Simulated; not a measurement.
The reference is MoTe$_{2}$ (space group P6_3/mmc, No. 194; a = 3.497 Å, c = 13.696 Å; layered, stacked along the Cartesian z axis).

All numbers come from PBE-D3(BJ), without spin-orbit coupling.

Before the change:

| Item | Value |
|---|---|
| Pressure | 0.00 GPa |
| Valence-band top at Γ | 0.00, -0.18, -1.01 eV |
| Band gap | 0.60 eV |

It is then changed as follows: every lattice vector is stretched by 1.80 %; the atoms relax in the strained cell.

What happens to the pressure?

The pressure (mean of the normal stresses, compression positive) goes from zero to -2.36 GPa.

What does the calculation give for the largest internal atomic displacement after the change?

The largest internal atomic displacement comes out as 0.050 Å.

What does the calculation give for the valence-band top at Γ after the change?

The valence-band top at Γ (three highest levels, from the VBM) goes from 0.00, -0.18, -1.01 eV to 0.00, -0.27, -1.00 eV.

Estimate the effect on the energy relative to the base.

The energy rises by 10 meV/atom.

Predict the new band gap.

The band gap increases by 0.07 eV (0.60 eV → 0.67 eV).

With Te present, leaving out spin-orbit coupling can change the band edges. No phonon test of stability was made. The D3 term's C6 switches between coordination references near this geometry, which can add small steps to energies.
